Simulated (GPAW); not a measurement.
GPAW run on LiI (Fm-3m, 2 atoms in the cell): self-consistent single point.

Method: PBE, GPAW PAW datasets PBE (gpaw-data 1.0.1) (plane waves; GPAW).

```
CELL_PARAMETERS angstrom
      0.00000     2.93941     2.93941
      2.93941     0.00000     2.93941
      2.93941     2.93941     0.00000
ATOMIC_POSITIONS crystal
  Li 0.00000 0.00000 0.00000
  I  0.50000 0.50000 0.50000
```

Reference input (self-consistent single point, DFT PBE, plane waves, GPAW PAW datasets PBE (gpaw-data 1.0.1)): mode = pw; ecut = 600 eV; xc = PBE; kpts = 5 5 5; mesh shift (steps) = 0 0 0; occupations.name = fermi-dirac; occupations.width = 0 eV; nbands = -4; convergence.density = 1e-05 e/electron; convergence.bands = -2; symmetry.symmorphic = false; symmetry.tolerance = 0.0005. This run's input differs from it in these lines:

```diff
@@ -14,3 +14,3 @@
             xc='PBE',
-            kpts=(5, 5, 5),
+            kpts={'size': (4, 4, 4), 'gamma': True},
             occupations={'name': 'fermi-dirac', 'width': 0.0},
```

The program printed (abridged):

```
     iter     time        total  log10-change:
                         energy   eigst   dens
iter:   1 --:--:--    -5.751393   +0.13
iter:   2 --:--:--    -5.753146   -1.02  -1.38
iter:   3 --:--:--    -5.764850   -1.71  -1.40
iter:   4 --:--:--    -5.764784   -2.70  -2.24
iter:   5 --:--:--    -5.764760c  -3.55  -2.80
iter:   6 --:--:--    -5.764583c  -4.10  -2.76
iter:   7 --:--:--    -5.764569c  -5.39  -3.24
iter:   8 --:--:--    -5.764569c  -6.58  -3.40
iter:   9 --:--:--    -5.764570c  -7.08  -3.66
iter:  10 --:--:--    -5.764570c  -8.50c -4.21
iter:  11 --:--:--    -5.764570c  -8.39c -4.26
iter:  12 --:--:--    -5.764570c  -9.18c -4.82
iter:  13 --:--:--    -5.764570c -10.77c -5.63c
Converged after 13 iterations.

Dipole moment: (-0.000000, -0.000000, -0.000000) |e|*Ang

Energy contributions relative to reference atoms: (reference = -193743.583487)

Kinetic:        +11.075198
Potential:      -10.715919
External:        +0.000000
XC:              -6.105673
Entropy (-ST):   +0.000000
Local:           -0.018176
SIC:             +0.000000
--------------------------
Free energy:     -5.764570
Extrapolated:    -5.764570

Showing only first 2 kpts
 Kpt  Band  Eigenvalues  Occupancy
  0     2      2.52180    2.00000
  0     3      2.52180    2.00000
  0     4      7.08005    0.00000
  0     5     12.38747    0.00000

  1     2      1.76638    2.00000
  1     3      1.76638    2.00000
  1     4      8.19150    0.00000
  1     5      9.96608    0.00000

Fermi level: 4.70394

Gap: 4.364 eV
Transition (v -> c):
   [... lines left out ...]
Direct/indirect transitions are different
Direct gap: 4.558 eV
Transition at: (s=0, k=0, n=3, [0.00, 0.00, 0.00])
Energy (eV): -5.76457

Forces in eV/Ang:
  0 Li    0.00000   -0.00000   -0.00000
  1 I    -0.00000    0.00000   -0.00000

Stress tensor:
    -0.012121     0.000000     0.000000
     0.000000    -0.012121    -0.000000
     0.000000    -0.000000    -0.012121
Stress (GPa, Voigt): [-1.942 -1.942 -1.942 -0.     0.     0.   ]
```

The run converged in 13 iterations. GPAW prints stress with tension positive. Against the reference run the free energy goes up by 8.4 meV/atom, the pressure goes from 1.76 to 1.94 GPa and the gap on the mesh goes from 4.561 to 4.364 eV.

The starting cell comes from a database of computed structures (which also holds hypothetical and non-ambient phases and stackings), without a prior relaxation at this level. Its lattice was rescaled by a random factor within 2.5 % of one. Spin-orbit coupling is off.
